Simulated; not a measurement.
PBE against PBEsol: HfB2, biaxial strain +4.12 %, plane normal [001], relaxed out of plane

Consider HfB2 (space group P6/mmm, No. 191; a = 3.146 Å, c = 3.486 Å; relaxed with 0.1 eV smearing). Axes: x lies along a and z along c of the hexagonal cell.

(Cell as relaxed with PBE.)

Levels (PAW): PBE (420 eV, without spin-orbit coupling); PBEsol (420 eV, no SOC).

Each level relaxes its own structure.

```
base                     PBE   PBEsol
-------------------  -------  -------
volume per atom      9.96 Å³  9.73 Å³
lattice parameter a  3.146 Å  3.128 Å
band gap                zero     zero
```

Modification: tensile biaxial strain of 4.12 % in the plane normal to [001], as in epitaxy on a mismatched substrate; the out-of-plane cell vector and the atoms relax.

```tsv
quantity	PBE	PBEsol
mean in-plane stress (compression positive)	-20.8 GPa	(withheld)
shortest interatomic distance	1.891 Å	(withheld)
out-of-plane strain	-2.21 %	(withheld)
```

**Question.** Predict the PBEsol column.

**Answer.** 
- mean in-plane stress (compression positive), PBEsol: -21.6 GPa
- shortest interatomic distance, PBEsol: 1.880 Å
- out-of-plane strain, PBEsol: -2.24 %

PBE's in-plane stress lies 0.8 GPa above PBEsol's; PBE's shortest interatomic distance lies 0.011 Å above PBEsol's (0.6 %); PBE's out-of-plane strain lies 0.03 % above PBEsol's. Neither level is exact; PBEsol is the comparison here, not a measurement.

No phonon test of stability was made. All final runs are without spin polarisation.
